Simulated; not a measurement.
Start of a relaxation of (BP)4/(AlN)5 zinc blende (111) superlattice on BP (AlN held in this type, which need not be the stable form):

```yaml
crystal:
  lattice:
    - [3.21621, 0.00000, 0.00000]
    - [-1.60811, 2.78532, 0.00000]
    - [0.00000, 0.00000, 22.89846]
  atoms:
    - { symbol: B, position: [0.00000, 0.00000, 0.00000] }
    - { symbol: P, position: [0.00000, 0.00000, 0.08601] }
    - { symbol: B, position: [0.33333, 0.66667, 0.11468] }
    - { symbol: P, position: [0.33333, 0.66667, 0.20069] }
    - { symbol: B, position: [0.66667, 0.33333, 0.22936] }
    - { symbol: P, position: [0.66667, 0.33333, 0.31537] }
    - { symbol: B, position: [0.00000, 0.00000, 0.34405] }
    - { symbol: P, position: [0.00000, 0.00000, 0.43006] }
    - { symbol: Al, position: [0.33333, 0.66667, 0.45792] }
    - { symbol: N, position: [0.33333, 0.66667, 0.53911] }
    - { symbol: Al, position: [0.66667, 0.33333, 0.56618] }
    - { symbol: N, position: [0.66667, 0.33333, 0.64737] }
    - { symbol: Al, position: [0.00000, 0.00000, 0.67443] }
    - { symbol: N, position: [0.00000, 0.00000, 0.75562] }
    - { symbol: Al, position: [0.33333, 0.66667, 0.78269] }
    - { symbol: N, position: [0.33333, 0.66667, 0.86388] }
    - { symbol: Al, position: [0.66667, 0.33333, 0.89094] }
    - { symbol: N, position: [0.66667, 0.33333, 0.97213] }
```

All values below come from PBE (plane waves to 420 eV, PAW). Spin–orbit coupling is left out. Its k-point mesh 9×9×1, Fermi–Dirac width 0.01 eV.

Held fixed: cell quantities a, b, angles; free forces relaxed under 0.02 eV/Å.

Problem. What does it relax into, and how much energy is released?

Solution. The energy falls by 2.628 eV, and the end has space group P3m1, which the start had and the run cannot lower.

```yaml
crystal:
  lattice:
    - [3.21621, 0.00000, 0.00000]
    - [-1.60811, 2.78532, 0.00000]
    - [0.00000, 0.00000, 23.44591]
  atoms:
    - { symbol: B, position: [0.00000, 0.00000, 0.99724] }
    - { symbol: P, position: [0.00000, 0.00000, 0.08017] }
    - { symbol: B, position: [0.33333, 0.66667, 0.10774] }
    - { symbol: P, position: [0.33333, 0.66667, 0.19183] }
    - { symbol: B, position: [0.66667, 0.33333, 0.21980] }
    - { symbol: P, position: [0.66667, 0.33333, 0.30394] }
    - { symbol: B, position: [0.00000, 0.00000, 0.33144] }
    - { symbol: P, position: [0.00000, 0.00000, 0.41530] }
    - { symbol: Al, position: [0.33333, 0.66667, 0.46834] }
    - { symbol: N, position: [0.33333, 0.66667, 0.54864] }
    - { symbol: Al, position: [0.66667, 0.33333, 0.57458] }
    - { symbol: N, position: [0.66667, 0.33333, 0.65540] }
    - { symbol: Al, position: [0.00000, 0.00000, 0.68162] }
    - { symbol: N, position: [0.00000, 0.00000, 0.76276] }
    - { symbol: Al, position: [0.33333, 0.66667, 0.78881] }
    - { symbol: N, position: [0.33333, 0.66667, 0.87012] }
    - { symbol: Al, position: [0.66667, 0.33333, 0.89567] }
    - { symbol: N, position: [0.66667, 0.33333, 0.97711] }
```
